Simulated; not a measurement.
# rocksalt MgSe (Fm-3m): a fit under hydrostatic pressure (both signs)

Cell and atoms relaxed with r2SCAN to each stress σ (compression positive); gaps by r2SCAN with spin-orbit coupling, rigid bands (plane waves, PAW). Unloaded cell: a = b = c = 3.869 Å, α = β = γ = 60.00°.

```csv
σ (GPa),ln(V/V₀) (%),gap (eV)
0,0,2.344
-2.00,3.23,2.289
2.00,-2.85,2.392
10.00,-11.87,2.541
```

Task: Fit E_g = 2.344 eV + aσ + bσ² and ε = cσ + dσ² to the loaded rows by least squares.

Result: a = 0.0259 eV/GPa, b = -6.16e-04 eV/GPa²; c = -1.53 %/GPa, d = 0.0339 %/GPa².

Task: One run was withheld, at σ = 5.00 GPa. Predict its gap and its ln(V/V₀), then set them beside the run.

Result: E_g = 2.344 + (0.0259)(5.00) + (-6.16e-04)(5.00)² = 2.458 eV and ε = (-1.53)(5.00) + (0.0339)(5.00)² = -6.80 %. The run gave 2.453 eV and -6.60 %, misses of 0.005 eV and 0.20 percentage points.

Gaps are resolved to about 0.01 eV; third decimals are kept for the arithmetic. Every relaxation keeps the rocksalt phase (space group Fm-3m under this load), so a transition, a distortion that breaks the symmetry or fracture can't show.
